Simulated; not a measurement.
```xyz
32
Lattice="-6.3275 6.3168 6.3326 6.3275 -6.3168 6.3326 6.3194 6.3087 -6.3326" Properties=species:S:1:pos:R:3 pbc="T T T"
Pb     6.2163     3.0500    -3.1663
Pb     6.3847    -0.1307    -0.0725
Pb     6.3785    -3.2508     3.1663
Pb     3.1562     6.2282    -3.1663
Pb    -0.0465     0.1189    -0.1206
Pb     3.0378     3.2020    -0.0728
Pb     3.1612    -0.0003     3.1663
Pb     6.3208     3.3547     3.1663
Pb     3.3075    -3.2313     6.3318
Pb     0.0571     6.1861     0.0725
Pb    -0.0028     3.2209     3.1663
Pb     3.2028     6.3130     3.1663
Pb    -0.0465     0.1189     6.4532
Pb     3.0378     3.2020     6.4054
Pb    -3.2098     6.3847     3.1663
Pb    -3.0200     3.0855     6.3333
Se     3.1586     0.0026     6.3578
Te    -3.1663     3.1540     3.1663
S      3.1659     6.3023     0.0228
S      0.0062     3.1482     6.3506
Te     3.1561     3.1562     3.1663
S     -0.0129     0.0457     9.4989
Te    -0.0029     9.4665    -0.0011
Se     3.1586     0.0026    -0.0252
Se     0.0006     6.2938     3.1663
Te     3.1512    -3.1602     3.1663
S      9.4934    -0.0146    -0.0228
S      0.0062     3.1482    -0.0180
Se     3.1349     3.1508    -3.1663
Te    -0.0038    -0.0013     3.1663
Te     6.3246     3.1497     0.0011
Te     6.3278     0.0079     3.1663
```

The mixing enthalpy is taken against the end members in the rock salt type, relaxed in the same cell and mesh.

All values below come from PBE (plane waves to 420 eV, PAW). No spin–orbit coupling; with elements this heavy it can move edges by tenths of an eV. Its k-point mesh 3×3×3, Fermi–Dirac width 0.01 eV.

Q: Give the composition and order of this alloy cell, and its volume, bond lengths, mixing enthalpy and gap.

A: A 32-atom cell of Pb(S,Se,Te) started in the rock salt structure, site fractions S 0.312, Se 0.250, Te 0.438, short-range order -0.08 among the nearest mixed sites of the first mixed sublattice (0 is random, a negative value favours unlike neighbours), space group Cm at the end.
volume per atom: 31.60 Å³
Pb–Te bonds (within 1.22 times the sum of covalent radii): 3.219 Å on average, from 3.153 to 3.347 (42)
Pb–Se bonds (within 1.22 times the sum of covalent radii): 3.154 Å on average, from 3.073 to 3.237 (24)
Pb–S bonds (within 1.22 times the sum of covalent radii): 3.031 Å on average, from 3.000 to 3.047 (12); this cutoff keeps only the shorter bonds of the six-fold coordinated S atoms, so the mean over all nearest Pb–S neighbours is longer
mixing enthalpy per site of the mixed sublattice: 78 meV
departure of the mean lattice parameter from Vegard's line: +0.2 %
PBE gap over the mesh and listed points off it: 0.16 eV
